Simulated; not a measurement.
An input (PBE, PAW, 420 eV (scalar-relativistic without spin-orbit coupling)):

Input:
```yaml
crystal:
  lattice:
    - [4.450444277, 0, 0]
    - [2.2252221385, 3.854197802, 0]
    - [2.2252221385, -1.2847326007, 1.8513841084]
  atoms:
    - { symbol: Zn, position: [0, 0.5, 0.5] }
    - { symbol: Au, position: [0, 0, 0] }
basis: { ecutwfc: 420, ecutrho_ratio: 4, xc_grid: 2, fft_grid_basis: typed }
kpoints: { mp_grid: { grid: [18, 18, 18] } }
hamiltonian:
  xc: pbe
  dispersion: none
  pseudopotentials: { kind: paw }
scf: { occupations: { method: fermi_dirac, width: 0.1 } }
relax: { f_tol: 0.005, max_steps: 50, cell: { stress_tol: 0.01, fix: [a, b, gamma] } }
output: { forces: true, stress: true }
checkpoint: { write: state.ck, write_every: 1000 }
```

**Question.** Which symmetry and how many k-points will the program report, and about how many plane waves at Γ?

**Answer.** Space group R-3m (ITA 166) with 12 operations, k-points 580 of 5832, and 619 plane waves at Γ.

**Question.** And the final pressure?

**Answer.** 1.51 GPa (compression positive).

The cells carry an imposed strain or load. Whether these cells are dynamically stable was not tested. The cell was made from ZnAu in the CsCl type structure (space group Pm-3m, No. 221) by this change: biaxial strain −1.25 %, plane normal [111], relaxed out of plane.
